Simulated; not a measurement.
Consider the following.

End structure of Cl on the 1x1 (001) surface of TiAl3 (cut with top plane 2 Al), one in a 1x1 cell, started at the site 'bridge Al-Al (span 2.7 Å)':

```xyz
11
Lattice="3.8462 0.0000 0.0000 0.0000 3.8462 0.0000 0.0000 0.0000 28.0000" Properties=species:S:1:pos:R:3 pbc="T T T"
Al     1.9231     0.0000     9.7989
Al     0.0000     1.9231     9.7989
Al     0.0000     0.0000    11.9036
Ti     1.9231     1.9231    11.8388
Al    -0.0046     1.9179    13.9947
Al     1.9179    -0.0046    13.9947
Al     1.8845     1.8845    16.0951
Ti    -0.0182    -0.0182    16.1901
Al     1.8836    -0.0362    18.1312
Al    -0.0362     1.8836    18.1312
Cl     1.0077     1.0077    20.1165
```

Set-up: 11 atoms, 8.4 Å thick at the start under the adsorbate (thin: gaps and levels are the slab's own); mesh 8x8x1; 0.1 eV smearing; dipole correction on; 4 atoms held, the rest relaxed; held to the start's symmetry, so lower structures may exist; no spin, no spin-orbit, no U, no dispersion correction. At the end it is bonded to 2 Al. In PBE it is, or lies within 0.03 eV of, the lowest of the starts that converged.

A negative adsorption energy means that the adsorbate is more stable on the surface than in its reference.

**Question.** What is the computed change of the work function (PBE)?

**Answer.** 0.30 eV

**Question.** Predict the adsorption energy against ½ Cl2(g) from PBE.

**Answer.** -2.11 eV

**Question.** What is the computed change of the step from the bottom to the top vacuum level, against the clean slab (PBE)?

**Answer.** 0.32 eV

**Question.** Give the work function of the top face at the level PBE.

**Answer.** 4.56 eV
